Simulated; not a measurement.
Start from HfC in the rock salt structure (space group Fm-3m, No. 225; relaxed with 0.1 eV smearing).

```
HfC
1.0
    0.00000     2.32565     2.32565
    2.32565     0.00000     2.32565
    2.32565     2.32565     0.00000
Hf C
1 1
Direct
  0.00000   0.00000   0.00000
  0.50000   0.50000   0.50000
```

Cartesian axes are those of the cell as printed.

Method: DFT with PBE, PAW potentials and a 420 eV plane-wave cutoff, without spin-orbit coupling.

The change: tensile biaxial strain of 1.00 % in the plane normal to [001], as in epitaxy on a mismatched substrate; the out-of-plane cell vector and the atoms relax.

Question: Predict the new in-plane stress.

Answer: The mean in-plane stress (compression positive) comes out as -5.3 GPa.

Question: How does this affect the out-of-plane strain?

Answer: The out-of-plane strain is -0.40 %.

Stability against distortions was not tested. The final runs are not spin-polarised.
